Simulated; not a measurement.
A run: P with a change (H interstitial (started 2.02 Å from the nearest host atom), symmetric start); PBEsol-D3(BJ) (PAW; 420 eV plane waves; without spin-orbit coupling).

Input:

Input:
```yaml
crystal:
  lattice:
    - [5.0248689975, -4.9490903073, 0]
    - [5.0248689975, 4.9490903073, 0]
    - [0, 0, 7.6533564278]
  atoms:
    - { symbol: P, position: [0.5554867747, 0.7778465587, 0.0284134188] }
    - { symbol: P, position: [0.5554867747, 0.7778465587, 0.5284134188] }
    - { symbol: P, position: [0.888820108, 0.111179892, 0.0284134188] }
    - { symbol: P, position: [0.888820108, 0.111179892, 0.5284134188] }
    - { symbol: P, position: [0.2221534413, 0.4445132253, 0.0284134188] }
    - { symbol: P, position: [0.2221534413, 0.4445132253, 0.5284134188] }
    - { symbol: P, position: [0.7778465587, 0.5554867747, 0.4715865812] }
    - { symbol: P, position: [0.7778465587, 0.5554867747, 0.9715865812] }
    - { symbol: P, position: [0.111179892, 0.888820108, 0.4715865812] }
    - { symbol: P, position: [0.111179892, 0.888820108, 0.9715865812] }
    - { symbol: P, position: [0.4445132253, 0.2221534413, 0.4715865812] }
    - { symbol: P, position: [0.4445132253, 0.2221534413, 0.9715865812] }
    - { symbol: P, position: [0.0554867747, 0.2778465587, 0.2215865812] }
    - { symbol: P, position: [0.0554867747, 0.2778465587, 0.7215865812] }
    - { symbol: P, position: [0.388820108, 0.611179892, 0.2215865812] }
    - { symbol: P, position: [0.388820108, 0.611179892, 0.7215865812] }
    - { symbol: P, position: [0.7221534413, 0.9445132253, 0.2215865812] }
    - { symbol: P, position: [0.7221534413, 0.9445132253, 0.7215865812] }
    - { symbol: P, position: [0.2778465587, 0.0554867747, 0.2784134188] }
    - { symbol: P, position: [0.2778465587, 0.0554867747, 0.7784134188] }
    - { symbol: P, position: [0.611179892, 0.388820108, 0.2784134188] }
    - { symbol: P, position: [0.611179892, 0.388820108, 0.7784134188] }
    - { symbol: P, position: [0.9445132253, 0.7221534413, 0.2784134188] }
    - { symbol: P, position: [0.9445132253, 0.7221534413, 0.7784134188] }
    - { symbol: H, position: [0, 0, 0.25] }
basis: { ecutwfc: 420, ecutrho_ratio: 4, xc_grid: 2, fft_grid_basis: typed }
kpoints: { mp_grid: { grid: [5, 5, 5] } }
hamiltonian:
  xc: pbesol
  dispersion: d3bj
  pseudopotentials: { kind: paw }
scf: { occupations: { method: fermi_dirac, width: 0.05 }, convergence: { dr2_threshold: 0.0000000025 } }
relax: { f_tol: 0.02, max_steps: 45 }
output: { forces: true, stress: true }
checkpoint: { write: state.ck, write_every: 1000 }
```

Output (explanatory and most iteration lines left out):

```
Relaxation: its limit of steps is 45 (relax.max_steps)
Pseudopotential: P, paw, valence charge 5
Pseudopotential: H, paw, valence charge 1
Crystal: 25 atoms, lattice volume = 380.655 Å³
Basis set: ecut = 420 eV, 7457 PW (Γ), exchange–correlation on 96×96×108 points (8 copies of the dense FFT grid, shifted against one another)
Bands: 86, of which v1, the nominal top of the filled ones, is band 61 counted from 1 (60 counted from 0)
Symmetry: 4 space group operations
Space group: C2/m (ITA 12), of the structure as read, at distance tolerance 7.2e-5 Å
k-points: 39 of 125
Functional: x = pbesol(κ = 0.804, μ = 0.12345679012345678), c = pbesol(β = 0.046)
SCF iter   1: F=—  HF=-17782.664171 eV  |F-HF|=—  |Δ(HF+E_count)|=         —  Δρ=5.29e-3  dr2=1.35e-1  ethr=1.77e-3  ⟨swp⟩=9.2  Hψ=19393  notcnv=0  defer=140
SCF iter   2: F=—  HF=-17782.643051 eV  |F-HF|=—  |Δ(HF+E_count)|=   2.11e-2  Δρ=3.04e-3  dr2=4.49e-2  ethr=1.12e-4  ⟨swp⟩=1.8  Hψ=4301  notcnv=0  defer=318
SCF 1 converged in 8 iterations: F = -17782.633468 eV  dr2 = 5.45e-10
relax step   1: F+E_penalty+E_count = -17782.63346781 eV  Δ(F+E_penalty+E_count) = +0.000e0 eV  max|allowed force component| = 2.928e-1 eV/Å  Δτ_max = 0.0000 Å  (8 SCF iters, accepted)
Crystal: 25 atoms, lattice volume = 380.655 Å³
SCF iter   1: F=—  HF=-17782.672244 eV  |F-HF|=—  |Δ(HF+E_count)|=         —  Δρ=1.90e-3  dr2=1.14e-2  ethr=9.55e-6  ⟨swp⟩=2.6  Hψ=12409  notcnv=0  defer=514
SCF iter   2: F=—  HF=-17782.670453 eV  |F-HF|=—  |Δ(HF+E_count)|=   1.79e-3  Δρ=1.04e-3  dr2=3.07e-3  ethr=9.42e-6  ⟨swp⟩=1.2  Hψ=2860  notcnv=0  defer=514
SCF 2 converged in 7 iterations: F = -17782.669954 eV  dr2 = 2.70e-10
relax step   2: F+E_penalty+E_count = -17782.66995361 eV  Δ(F+E_penalty+E_count) = -3.649e-2 eV  max|allowed force component| = 1.039e-1 eV/Å  Δτ_max = 0.0334 Å  (7 SCF iters, accepted)
Crystal: 25 atoms, lattice volume = 380.655 Å³
SCF iter   1: F=—  HF=-17782.677923 eV  |F-HF|=—  |Δ(HF+E_count)|=         —  Δρ=7.67e-4  dr2=2.14e-3  ethr=1.40e-5  ⟨swp⟩=4.8  Hψ=8902  notcnv=0  defer=503
SCF iter   2: F=—  HF=-17782.677583 eV  |F-HF|=—  |Δ(HF+E_count)|=   3.40e-4  Δρ=4.20e-4  dr2=5.71e-4  ethr=1.77e-6  ⟨swp⟩=1.2  Hψ=3879  notcnv=0  defer=503
SCF 3 converged in 6 iterations: F = -17782.677684 eV  dr2 = 9.60e-10
relax step   3: F+E_penalty+E_count = -17782.67768382 eV  Δ(F+E_penalty+E_count) = -7.730e-3 eV  max|allowed force component| = 3.655e-2 eV/Å  Δτ_max = 0.0142 Å  (6 SCF iters, accepted)
Crystal: 25 atoms, lattice volume = 380.655 Å³
SCF iter   1: F=—  HF=-17782.679157 eV  |F-HF|=—  |Δ(HF+E_count)|=         —  Δρ=4.62e-4  dr2=5.73e-4  ethr=7.73e-6  ⟨swp⟩=3.9  Hψ=7787  notcnv=0  defer=504
SCF iter   2: F=—  HF=-17782.679064 eV  |F-HF|=—  |Δ(HF+E_count)|=   9.32e-5  Δρ=2.59e-4  dr2=1.75e-4  ethr=4.73e-7  ⟨swp⟩=1.9  Hψ=4443  notcnv=0  defer=504
SCF 4 converged in 6 iterations: F = -17782.679247 eV  dr2 = 2.86e-10
relax step   4: F+E_penalty+E_count = -17782.67924747 eV  Δ(F+E_penalty+E_count) = -1.564e-3 eV  max|allowed force component| = 4.340e-2 eV/Å  Δτ_max = 0.0103 Å  (6 SCF iters, accepted)
Crystal: 25 atoms, lattice volume = 380.655 Å³
SCF iter   1: F=—  HF=-17782.680063 eV  |F-HF|=—  |Δ(HF+E_count)|=         —  Δρ=4.22e-4  dr2=4.73e-4  ethr=4.53e-6  ⟨swp⟩=3.7  Hψ=8333  notcnv=0  defer=503
SCF iter   2: F=—  HF=-17782.679997 eV  |F-HF|=—  |Δ(HF+E_count)|=   6.63e-5  Δρ=2.38e-4  dr2=1.46e-4  ethr=3.91e-7  ⟨swp⟩=1.9  Hψ=4262  notcnv=0  defer=503
SCF 5 converged in 6 iterations: F = -17782.680190 eV  dr2 = 2.03e-10
relax step   5: F+E_penalty+E_count = -17782.68019014 eV  Δ(F+E_penalty+E_count) = -9.427e-4 eV  max|allowed force component| = 4.961e-2 eV/Å  Δτ_max = 0.0124 Å  (6 SCF iters, accepted)
Crystal: 25 atoms, lattice volume = 380.655 Å³
[...]
  atom  23  P      0.00025946    -0.00140215    -0.00364236
  atom  24  P      0.00011422    -0.00054530     0.00090946
  atom  25  H      0.00000000     0.00000000     0.00000000
--- Stress (GPa, compression-positive) ---
        1.757338       0.000000       0.000000
        0.000000      -0.153029      -0.091260
        0.000000      -0.091260      -0.418162
  P = ⅓ Tr σ = 0.3954 GPa (3.954 kbar)
--- Relaxed structure (12 steps of the walk, 11 accepted, 0 SCFs on fresh bases) ---
  atoms:
    - { symbol: P, position: [0.552368711736546, 0.7746933696545496, 0.023008200642811706] }
    - { symbol: P, position: [0.5542203428462156, 0.7790247660638636, 0.5299529831275835] }
    - { symbol: P, position: [0.8996630774061811, 0.10033692259381888, 0.05116791165723525] }
    - { symbol: P, position: [0.8811529620218961, 0.11884703797810386, 0.5280391603405048] }
    - { symbol: P, position: [0.22530663034545045, 0.44763128826345405, 0.023008200642811706] }
    - { symbol: P, position: [0.22097523393613627, 0.4457796571537843, 0.5299529831275835] }
    - { symbol: P, position: [0.7746933696545496, 0.552368711736546, 0.4769917993571884] }
    - { symbol: P, position: [0.7790247660638636, 0.5542203428462156, 0.9700470168724163] }
    - { symbol: P, position: [0.10033692259381888, 0.8996630774061811, 0.44883208834276467] }
    - { symbol: P, position: [0.11884703797810386, 0.8811529620218961, 0.9719608396594952] }
    - { symbol: P, position: [0.44763128826345405, 0.22530663034545045, 0.4769917993571884] }
    - { symbol: P, position: [0.4457796571537843, 0.22097523393613627, 0.9700470168724163] }
    - { symbol: P, position: [0.06630386300056648, 0.29334793746789867, 0.22628595036467783] }
    - { symbol: P, position: [0.05411992652417613, 0.2761530777345323, 0.7231496508390709] }
    - { symbol: P, position: [0.38831324800184236, 0.6116867519981577, 0.21964671040317554] }
    - { symbol: P, position: [0.3877953933701592, 0.6122046066298408, 0.7242789337818935] }
    - { symbol: P, position: [0.7066520625321014, 0.9336961369994335, 0.22628595036467783] }
    - { symbol: P, position: [0.723846922265468, 0.9458800734758239, 0.7231496508390709] }
    - { symbol: P, position: [0.29334793746789867, 0.06630386300056648, 0.27371404963532203] }
    - { symbol: P, position: [0.2761530777345323, 0.05411992652417613, 0.7768503491609291] }
    - { symbol: P, position: [0.6116867519981577, 0.38831324800184236, 0.28035328959682443] }
    - { symbol: P, position: [0.6122046066298408, 0.3877953933701592, 0.7757210662181065] }
    - { symbol: P, position: [0.9336961369994335, 0.7066520625321014, 0.27371404963532203] }
    - { symbol: P, position: [0.9458800734758239, 0.723846922265468, 0.7768503491609291] }
    - { symbol: H, position: [-3.2320976300816897e-20, 4.0520131855906403e-20, 0.25] }
```

In so small a cell the defect repeats every few ångströms: this is an ordered compound, not a dilute defect. The defect started on the symmetric site and kept its symmetry, so it may sit on a saddle. The final runs are not spin-polarised. The cell was made from P in the black-P type structure (space group Cmce, No. 64; layered, stacked along the Cartesian y axis) by this change: H interstitial (started 2.02 Å from the nearest host atom). The defect cell is not spin-polarised.
